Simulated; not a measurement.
ZnS in the zinc blende type, held in plane at the (001) lattices named and relaxed along the normal at PBE; tensile side. Left out are strains over 5 %, unequal in-plane strains and gaps under 0.1 eV.

Values marked by level come from PBE (plane waves to 420 eV, PAW); HSE06 (plane waves to 420 eV, PAW). Geometries and values that name no level are of the first. No spin–orbit coupling; its effect on the band edges of ZnS is small. HSE06 ran on meshes of its own (5×5×4); its edges and gaps are taken over the mesh and over extra points off it, mostly where PBE has its edges.

```json
[
 {"in-plane lattice of": "Si", "in-plane strain (%)": "0.5200", "HSE06 gap (eV)": "3.18"},
 {"in-plane lattice of": "ZnS +2 %", "in-plane strain (%)": "2.000", "HSE06 gap (eV)": "withheld"},
 {"in-plane lattice of": "ZnSe -3 %", "in-plane strain (%)": "2.160", "HSE06 gap (eV)": "3.04"},
 {"in-plane lattice of": "ZnSe -2 %", "in-plane strain (%)": "3.210", "HSE06 gap (eV)": "2.95"},
 {"in-plane lattice of": "BeTe", "in-plane strain (%)": "4.050", "HSE06 gap (eV)": "2.89"},
 {"in-plane lattice of": "MgS", "in-plane strain (%)": "4.680", "HSE06 gap (eV)": "2.84"}
]
```

Q: Fit y = a + b x to the rows shown by least squares, with x the second column and y the third, and predict the withheld row.

A: The fit gives a = 3.219 and b = -0.0817, with a root-mean-square miss of 0.004 on the rows shown. At x = 2.000 it predicts 3.06; the run gives 3.05, a miss of +0.01.
